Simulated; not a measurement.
## SiS2: pressure series

Base system: SiS₂ (space group I-42d, No. 122; a = 5.556 Å, c = 8.694 Å).

Cell and atoms are relaxed at each pressure.

Calculations: r2SCAN (PAW; 500 eV plane waves; scalar-relativistic without spin-orbit coupling), earlier PAW set.

| case | band gap | lattice parameter a | width of the top valence band |
|---|---|---|---|
| base | 3.54 eV | 555.6 pm | 0.63 eV |
| pressure −2 GPa | 3.77 eV | 578.8 pm | 0.53 eV |
| pressure −1 GPa | 3.70 eV | 566.1 pm | 0.58 eV |
| pressure 0.3 GPa | 3.49 eV | 552.7 pm | 0.62 eV |
| pressure 0.7 GPa | 3.43 eV | 548.7 pm | 0.61 eV |
| pressure 1.5 GPa | 3.30 eV | 541.3 pm | 0.59 eV |
| pressure 3 GPa | 3.07 eV | 528.4 pm | 0.61 eV |
| pressure 5 GPa | 2.83 eV | 512.8 pm | 0.62 eV |
| pressure 7.5 GPa | 2.64 eV | 498.8 pm | 0.61 eV |
| pressure 10 GPa | 2.49 eV | 488.7 pm | 0.60 eV |

Load acts through the strain it causes; cell and atoms are relaxed under it. Whether these cells are dynamically stable was not tested. No other phases were tried under pressure.
